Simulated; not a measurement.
**A computed series for PbTiO3: carrier doping**

Take PbTiO3 (space group P4mm, No. 99; a = 3.842 Å, c = 4.487 Å) as the base.

Carriers are added at fixed cell with a uniform background; the Fermi–Dirac width is that of 300 K.

All numbers come from r2SCAN/PAW, no spin-orbit coupling.

Notes on the quantities. Fermi level from band edge: Fermi level relative to the doped band's edge (positive inside the band; to 0.05 eV).

```tsv
hole density (10^21 cm⁻³)	Fermi level from band edge (eV)
3	0.60
7	?
10	0.90
20	1.25
```

Question: Fit E_F = C n^s, fitted as a line in log–log form (a parabolic band gives s = 2/3) to the rows shown and predict the withheld row.

Answer: Least squares on the printed values gives C = 0.39 eV, s = 0.38 (largest residual 0.04 eV); this predicts 0.82 eV, and the run gives 0.80 eV, in agreement.

Carriers are added with a uniform compensating background; total energy and stress of such cells depend on the potential's zero and are not compared; many-body gap narrowing is missing at this level. No phonon test of stability was made. The final runs are not spin-polarised.
